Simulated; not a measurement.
# VO2, response to strain and stress

The parent structure is VO2 (space group I4/mmm, No. 139; a = 8.339 Å, c = 3.766 Å; ferromagnetic). Axes: x, y, z lie along a, b, c of the conventional cell.

Atoms relax in every strained cell; under biaxial strain the out-of-plane vector relaxes, under stress the whole cell.

Level of theory: Kohn–Sham DFT with the PBEsol functional, run with PAW and 420 eV plane waves, no spin-orbit coupling.

Candidates:
(a) isotropic strain −3.00 %
(b) strain tensor (xx, yy, zz, yz, xz, xy) = (−0.85, +0.68, +1.25, +0.59, +0.73, +0.11) %
(c) tensor shear ε_xy = +1.04 %

Notes on the quantities. energy relative to the base: free energy F.

**Question.** Order them by energy relative to the base, lowest first.

**Answer.** (c) tensor shear ε_xy = +1.04 % (+1.8 meV/atom), (b) strain tensor (xx, yy, zz, yz, xz, xy) = (−0.85, +0.68, +1.25, +0.59, +0.73, +0.11) % (+3.0 meV/atom), (a) isotropic strain −3.00 % (+62 meV/atom)

Without a gap, the k-mesh and 0.05 eV smearing of these runs leave anisotropic stresses uncertain by several tenths of a GPa, and small strain energies with them. No symmetry-breaking start was tried, so stability is untested. No Hubbard U is applied, and the spin state is the run's own (VO2 ferromagnetic); real VO2 is not known as a ferromagnet, and in its low-temperature insulating phase the V atoms pair into spin singlets.
